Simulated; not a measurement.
Consider TiB₂ (space group P6/mmm, No. 191; a = 3.0320 Å, c = 3.2243 Å). Axes: x lies along a and z along c of the hexagonal cell.

Method: PBE, spin-orbit coupling left out.

Before the change:

* **Pressure**: 0.0 GPa
* **Band gap**: zero
* **Shortest interatomic distance**: 3.308 bohr

It is then changed as follows: compressive biaxial strain of 0.20 % in the plane normal to [001], as in epitaxy on a mismatched substrate; the out-of-plane cell vector and the atoms relax.

Problem. Predict the new pressure.

Solution. The pressure (mean of the normal stresses, compression positive) goes from zero to 0.9 GPa.

Problem. Predict the new band gap.

Solution. The band gap is still zero.

Problem. How does this affect the shortest interatomic distance?

Solution. The shortest interatomic distance drops by 0.007 bohr (3.308 bohr → 3.301 bohr).

Without a gap, meshes like the base's 18×18×14 leave anisotropic stresses uncertain by several tenths of a GPa, and small strain energies with them. Whether these cells are dynamically stable was not tested. All final runs are without spin polarisation.
